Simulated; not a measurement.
Cell and atoms of liquid or glassy (it is in mid-quench) In₉Ga₉Zn₉O₃₈Si: The frame is taken from the quench, at a set temperature of 1667 K (mean kinetic temperature of the ramp that ends there 1851 K), run with the CHGNet potential and a short-range wall. O atoms were pushed apart under 1.9 Å during the dynamics, to hinder bonds among them. The volume is set by the preparation, not predicted. It is a model cell: composition and starting density were chosen by hand, and all elements were melted together. The stretch lasted under a few ps.

```yaml
crystal:
  lattice:
    - [9.42978, 0.00000, 0.00000]
    - [0.00000, 9.42978, 0.00000]
    - [0.00000, 0.00000, 9.42978]
  atoms:
    - { symbol: In, position: [0.03776, 0.74624, 0.04093] }
    - { symbol: In, position: [0.39260, 0.52741, 0.18751] }
    - { symbol: In, position: [0.58206, 0.24776, 0.12163] }
    - { symbol: In, position: [0.00892, 0.11893, 0.54031] }
    - { symbol: In, position: [0.41649, 0.86322, 0.16181] }
    - { symbol: In, position: [0.07097, 0.48351, 0.41281] }
    - { symbol: In, position: [0.72004, 0.57402, 0.98014] }
    - { symbol: In, position: [0.70508, 0.60402, 0.31206] }
    - { symbol: In, position: [0.18249, 0.01791, 0.83171] }
    - { symbol: Ga, position: [0.85856, 0.40988, 0.71609] }
    - { symbol: Ga, position: [0.51960, 0.20958, 0.79010] }
    - { symbol: Ga, position: [0.62805, 0.66272, 0.69487] }
    - { symbol: Ga, position: [0.61900, 0.23517, 0.48450] }
    - { symbol: Ga, position: [0.30547, 0.68759, 0.83725] }
    - { symbol: Ga, position: [0.05087, 0.41479, 0.98600] }
    - { symbol: Ga, position: [0.54051, 0.95101, 0.74062] }
    - { symbol: Ga, position: [0.91759, 0.15060, 0.91914] }
    - { symbol: Ga, position: [0.30423, 0.12983, 0.49189] }
    - { symbol: Zn, position: [0.15595, 0.14050, 0.19841] }
    - { symbol: Zn, position: [0.75514, 0.93991, 0.07040] }
    - { symbol: Zn, position: [0.86132, 0.29247, 0.22270] }
    - { symbol: Zn, position: [0.32293, 0.36869, 0.92037] }
    - { symbol: Zn, position: [0.94496, 0.83407, 0.71769] }
    - { symbol: Zn, position: [0.29509, 0.78785, 0.51664] }
    - { symbol: Zn, position: [0.42514, 0.48025, 0.49527] }
    - { symbol: Zn, position: [0.61653, 0.94769, 0.44206] }
    - { symbol: Zn, position: [0.16992, 0.41513, 0.70397] }
    - { symbol: O, position: [0.52655, 0.33390, 0.35118] }
    - { symbol: O, position: [0.06363, 0.83451, 0.86512] }
    - { symbol: O, position: [0.28856, 0.68764, 0.04149] }
    - { symbol: O, position: [0.92766, 0.56340, 0.06629] }
    - { symbol: O, position: [0.37795, 0.86274, 0.78365] }
    - { symbol: O, position: [0.51789, 0.63669, 0.84696] }
    - { symbol: O, position: [0.74973, 0.84229, 0.33857] }
    - { symbol: O, position: [0.61650, 0.06005, 0.86108] }
    - { symbol: O, position: [0.52231, 0.35233, 0.92192] }
    - { symbol: O, position: [0.29426, 0.62555, 0.63895] }
    - { symbol: O, position: [0.69752, 0.42864, 0.15125] }
    - { symbol: O, position: [0.83281, 0.13821, 0.08261] }
    - { symbol: O, position: [0.36531, 0.29556, 0.14179] }
    - { symbol: O, position: [0.60837, 0.56899, 0.52553] }
    - { symbol: O, position: [0.66077, 0.87811, 0.62096] }
    - { symbol: O, position: [0.17631, 0.51806, 0.87455] }
    - { symbol: O, position: [0.28121, 0.58366, 0.36594] }
    - { symbol: O, position: [0.56168, 0.02782, 0.18495] }
    - { symbol: O, position: [0.91443, 0.64029, 0.46417] }
    - { symbol: O, position: [0.18762, 0.00549, 0.60063] }
    - { symbol: O, position: [0.83004, 0.77845, 0.94869] }
    - { symbol: O, position: [0.04823, 0.79419, 0.26212] }
    - { symbol: O, position: [0.15886, 0.08704, 0.37117] }
    - { symbol: O, position: [0.05653, 0.38263, 0.23374] }
    - { symbol: O, position: [0.67234, 0.29495, 0.65928] }
    - { symbol: O, position: [0.26621, 0.34628, 0.52767] }
    - { symbol: O, position: [0.48531, 0.11098, 0.56056] }
    - { symbol: O, position: [0.79894, 0.58090, 0.74637] }
    - { symbol: O, position: [0.08662, 0.22228, 0.98136] }
    - { symbol: O, position: [0.00460, 0.34786, 0.58514] }
    - { symbol: O, position: [0.56397, 0.67560, 0.15905] }
    - { symbol: O, position: [0.38611, 0.90772, 0.40325] }
    - { symbol: O, position: [0.31754, 0.18830, 0.77619] }
    - { symbol: O, position: [0.93520, 0.05982, 0.75297] }
    - { symbol: O, position: [0.93603, 0.89797, 0.54104] }
    - { symbol: O, position: [0.22719, 0.98547, 0.05947] }
    - { symbol: O, position: [0.89039, 0.35677, 0.89206] }
    - { symbol: O, position: [0.79108, 0.16672, 0.41650] }
    - { symbol: Si, position: [0.93321, 0.80056, 0.39503] }
```

Method: PBE, scalar-relativistic without spin-orbit coupling (plane waves to 420 eV, PAW). Sampling: the zone centre alone; Fermi-Dirac width 0.1 eV; no spin polarisation.

### Question
What static pressure (without the ions' kinetic part) does the frame have on this sampling and cutoff?

### Answer
5.70 GPa

### Question
Predict the force on each atom.

### Answer

```
atom     Fx     Fy     Fz
----  -----  -----  -----
In1    0.68  -0.45   4.42
In2   -1.09  -1.13  -0.54
In3   -1.65  -2.16   0.51
In4   -2.65  -0.13  -0.62
In5   -1.81   1.11   0.14
In6    2.22   1.18   0.71
In7   -0.63   0.82  -1.12
In8    0.00   0.21   2.14
In9    2.11   0.14   0.50
Ga10  -2.12  -2.50  -3.36
Ga11   0.68   2.08  -1.45
Ga12   0.19   0.64  -2.10
Ga13   1.76   0.71  -0.14
Ga14   1.84   0.07  -0.47
Ga15  -1.58   1.16   3.32
Ga16  -1.96  -2.11  -1.09
Ga17  -0.77   0.88  -2.02
Ga18   0.41   0.17   0.72
Zn19   0.88   1.09  -4.84
Zn20  -1.05  -0.26   0.35
Zn21   0.50  -0.23   1.07
Zn22   0.45  -1.59   1.26
Zn23  -1.71  -0.39   0.89
Zn24  -0.39  -1.14   0.77
Zn25  -0.77  -0.04   0.19
Zn26  -1.31   0.41  -1.51
Zn27   1.32  -0.53  -2.51
O28   -0.06   0.70  -0.05
O29    3.15   0.46  -2.90
O30    0.03   0.24   0.66
O31    1.42  -1.39   0.33
O32   -1.31   1.29   0.17
O33    0.53  -0.31   0.72
O34    3.34  -2.12  -1.26
O35    1.41   1.42   2.70
O36    1.30   0.41   0.15
O37   -0.86   0.18   1.02
O38    1.47   0.53   0.93
O39   -1.68  -0.96   1.78
O40   -1.76   1.77  -0.96
O41   -0.39   0.12  -1.57
O42    0.82  -3.07   1.08
O43    0.08  -0.96  -0.15
O44   -0.21   0.29  -0.22
O45    1.29  -0.15  -0.67
O46   -0.08  -1.22  -0.91
O47    0.73  -0.45   1.88
O48   -2.76   2.08   1.18
O49   -1.44   0.56   1.45
O50   -0.99   0.43   1.09
O51   -1.07  -2.15  -2.01
O52    0.55   0.77   1.87
O53    0.29  -0.91   0.08
O54    0.79  -0.67   0.66
O55   -0.02   2.22   0.85
O56    2.53  -0.53   1.09
O57   -1.37   0.76   1.40
O58   -0.64   0.06  -0.04
O59    1.58   0.42  -2.04
O60    0.52   1.73   0.96
O61    0.44   0.68   0.62
O62    0.52  -0.20  -3.34
O63    0.33  -0.10   0.57
O64   -1.45  -1.03  -0.22
O65    1.19   0.19  -0.97
Si66  -1.78   0.91  -1.13
```
(forces in eV/Å)
